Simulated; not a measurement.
AlB2-type AlB2 was calculated with HSE06 (plane waves, PAW).

From the output:

```
WARN output.stress: scf.exx.energy_threshold = 1e-6 eV is looser than the 3e-8 eV advised for a stress under a hybrid functional (1e-8 eV for each atom of the …
Crystal: 3 atoms, lattice volume = 25.394 Å³
Basis set: ecut = 460 eV, 563 PW (Γ), exchange–correlation on 48×48×48 points (8 copies of the dense FFT grid, shifted against one another)
Bands: 9, of which v1, the nominal top of the filled ones, is band 5 counted from 1 (4 counted from 0)
Symmetry: 24 space group operations
Space group: P6/mmm (ITA 191), of the structure as read, at distance tolerance 2.9e-5 Å
k-points: 95 of 1152
SCF iter   1: F=—  HF=-849.457256 eV  |F-HF|=—  |Δ(HF+E_count)|=         —  Δρ=2.85e-3  dr2=2.16e-3
SCF iter   2: F=—  HF=-849.456963 eV  |F-HF|=—  |Δ(HF+E_count)|=   2.92e-4  Δρ=1.01e-3  dr2=1.50e-4
  ...
SCF 1 converged in 6 iterations: F = -849.457028 eV  dr2 = 9.01e-11
Crystal: 3 atoms, lattice volume = 25.394 Å³
Initial density: handed on by an earlier stage of this run
Crystal: 3 atoms, lattice volume = 25.394 Å³
SCF iter   4: F=—  HF=-850.067255 eV  |F-HF|=—  |Δ(HF+E_count)|=   3.31e-9  Δρ=6.82e-7  dr2=4.11e-10
SCF iter   5: F=-850.067255 eV  HF=-850.067255 eV  |F-HF|=6.16e-11  |Δ(HF+E_count)|=   1.99e-9  Δρ=4.99e-7  dr2=8.98e-11
SCF 3 converged in 5 iterations: F = -850.067255 eV  dr2 = 8.98e-11
Free energy (F): -850.067255 eV
Internal energy: -850.065102 eV  (E = F + TS)
E sigma→0 (E₀):  -850.066178 eV
Fermi energy:    11.871648 eV
--- Forces (eV/Å), atoms counted from 1 ---
  atom   1  Al    -0.00000000     0.00000000     0.00000000
  atom   2  B     -0.00000000    -0.00000000     0.00000000
  atom   3  B      0.00000000     0.00000000     0.00000000
--- Stress (GPa, compression-positive) ---
       -0.015340      -0.000000       0.000000
        0.000000      -0.015340       0.000000
        0.000000       0.000000       0.004401
  P = ⅓ Tr σ = -0.0088 GPa (-0.088 kbar)
```

Q: Write an input file that could have produced this run (the log leaves some choices open).

A: One answer among several that fit: 
Input:
```yaml
crystal:
  lattice:
    - [1.4962157189, -2.5915216442, 0.0]
    - [1.4962157189, 2.5915216442, 0.0]
    - [0.0, 0.0, 3.2744904452]
  atoms:
    - { symbol: Al, position: [0.0, 0.0, 0.0] }
    - { symbol: B, position: [0.3333333333, 0.6666666667, 0.5] }
    - { symbol: B, position: [0.6666666667, 0.3333333333, 0.5] }
basis:
  ecutwfc: 460
  ecutrho_ratio: 4
  xc_grid: 2
kpoints:
  mp_grid: { grid: [12, 12, 8] }
hamiltonian:
  xc: hse06
  dispersion: none
  pseudopotentials: { kind: paw }
scf:
  occupations: { method: fermi_dirac, width: 0.05 }
  convergence: { dr2_threshold: 0.0000000003 }
output:
  forces: true
  stress: true
  eigenvalues: true
```

The PAW data were made under PBE.

Note: the run warned that the count of filled bands differs between k points.

The program is a quantum-chemistry and plane-wave code.
